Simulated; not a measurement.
Functionals compared on the (111) surface of NiAl in its 1x1 cell (cut with top plane Ni, bottom plane Al), outermost plane spacing 0.83 Å in the ideal cut, in the program (plane waves, PAW). The structure was relaxed with PBE; the other rows are single points on it, each with its references at the same level. Cutoff 420 eV (500 eV for r2SCAN). The surface energy is the mean of two unlike faces.

Slab: 14 atoms, Al7Ni7, 10.9 Å thick at the start; k 11x11x1, smearing 0.1 eV, dipole-corrected; all atoms relaxed; held to the start's symmetry, so lower structures may exist; no spin (magnetic order not tried), no spin-orbit, no U. These notes are the PBE run's.

```csv
functional,surface energy (J/m²),work function of the top face (eV),rough cost of the single point
PBE,2.00,4.37,–
LDA,2.37,4.67,around 70 core-seconds (rough)
PBEsol,(withheld),(withheld),roughly 80 core-seconds
RPBE,1.84,4.23,roughly 70 core-seconds
r2SCAN,2.25,4.39,very roughly 2.2 core-minutes
```

**Question.** Some entries are withheld; supply them.

**Answer.** 
- PBEsol, surface energy (J/m²): 2.28
- PBEsol, work function of the top face (eV): 4.46

The program is an electronic-structure code.
